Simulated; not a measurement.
O on the (100) surface of silicon (p(2x2) alternately buckled dimers; a constructed slab, bottom: dihydride, held), one in a cell of 60 Å², started at the site 'bridge Si-Si (span 2.2 Å)'

Computed with r2SCAN, at the PBE geometry and the start's symmetry (plane waves to 500 eV, PAW).

Set-up: 41 atoms, 10.6 Å thick at the start with caps and adatoms under the adsorbate (thin: gaps and levels are the slab's own); mesh 3x3x1; 0.01 eV smearing; dipole correction on; single point; on the structure that PBE left under its start's symmetry; spin-polarised, no spin-orbit, no U, no dispersion correction. The starting moment vanished. The program's check for a lower electronic state was not made. At the end it is bonded to 2 Si. In PBE it is, or lies within 0.03 eV of, the lowest of the starts that converged; the order may differ at this level.

| Item | Result |
|---|---|
| adsorption energy against ½ O2(g) at the same level | -3.36 eV |
| change of the step from the bottom to the top vacuum level, against the clean slab | 0.11 eV |
| height of the binding atom over the mean of the host atoms within 0.3 Å of the top one | 0.588 Å |
| magnetic moment of the cell | 0.00 μB |
| nearest host atoms of the binding atom | Si at 1.71 Å, Si at 1.75 Å, Si at 3.50 Å |
| caution | the clean host was not checked against rearrangement in a larger or rattled cell |
| cost | about 14 core-minutes (a rough figure) |

A negative adsorption energy means that the adsorbate is more stable on the surface than in its reference.
